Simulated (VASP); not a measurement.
CaO: energy against the displacement of an atom

CaO (rock salt, Fm-3m, 13.140 Å³/atom and stress up to 0.13 GPa in the relaxed cell, cube axes along x, y and z) under a displacement u of the O atom at (2.360, 2.360, 2.360) Å, one of 2 in the cell, and of all its periodic images, along (1, 1, 1). LDA in VASP (plane waves, PAW), 600 eV, 12×12×12 Γ-centred mesh, Gaussian smearing 0.05 eV; the cell and the other atoms are held. Against the start cell, which lies near the measured one, the relaxed cell differs by -5.5 % in volume; the values below rest on it.

Here q stands for square of the displacement and y for E less E0.

| square of the displacement (Å²) | E less E0 (meV/cell) |
|---|---|
| 0.0000 | 0.0 |
| 0.0004 | 0.7 |
| 0.0016 | 2.9 |
| 0.0049 | 8.9 |
| 0.0324 | ? |

Q: Fit y against q with a straight line, and predict the withheld value at q = 0.0324.

A: Means: q 0.0017250, y 3.12. About the means, the sum of products is 0.026968 and the sum of squares of q is 1.4827e-5; the slope is their ratio. Least squares gives y = -0.01 + 1819·q. Residuals (row less fit): 0.01, -0.02, 0.00, 0.00; standard error 0.01 (degrees of freedom: 2). By symmetry, u and −u have the same energy. Twice the slope is the force constant of this zone-centre displacement, about 3.6 eV/Å². At the withheld row, y = -0.01 + 1819 × 0.0324 = 58.93 meV/cell. The calculation gives 59.4 meV/cell, 0.47 meV/cell above the prediction (0.8 % of the range of y, withheld row included). The row lies outside the fitted rows, so this is an extrapolation. The scatter of the fitted rows lies at the last printed digit.

A polynomial of degree 2 through the 6 other runs of the series gives 59.4 there, so most of the miss is curvature that the fit leaves out. Rows are the converged runs of the series near zero and its far end, less any whose ions stayed unrelaxed beside relaxed ones; series whose fitted rows scatter by over a few per cent of the range, as at a crossing or softening among them, aren't shown in this form. Most that stay on the fit to the last digits aren't either.
